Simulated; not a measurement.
# A computed series for Au: response to strain

The parent structure is Au in the fcc (Cu type) structure (space group Fm-3m, No. 225; a = 4.158 Å; relaxed with 0.1 eV smearing). Axes: x, y, z lie along the cube axes.

Strains are applied to the cell and any free atomic positions relax.

The values are results of plane-wave PAW DFT at the PBE level (unnamed code 420 eV), spin-orbit coupling left out, not measurements.

Notes on the quantities. energy relative to the base: free energy F.

| uniaxial strain ε_zz (%) | energy relative to the base (meV/atom) |
|---|---|
| 0 | 0.0 |
| 0.5 | 0.2 |
| 1 | 0.8 |
| 1.5 | 1.8 |
| 2 | ? |
| 2.5 | 5.0 |
| 3 | 7.1 |

Fit ΔE = Aε² + Bε³ (ε in %) to the rows shown and predict the withheld row.

Least squares on the printed values gives A = 0.824 and B = -0.011 meV/atom (largest residual 0.0 meV/atom); this predicts 3.2 meV/atom, and the run gives 3.2 meV/atom, in agreement.

Whether these cells are dynamically stable was not tested.
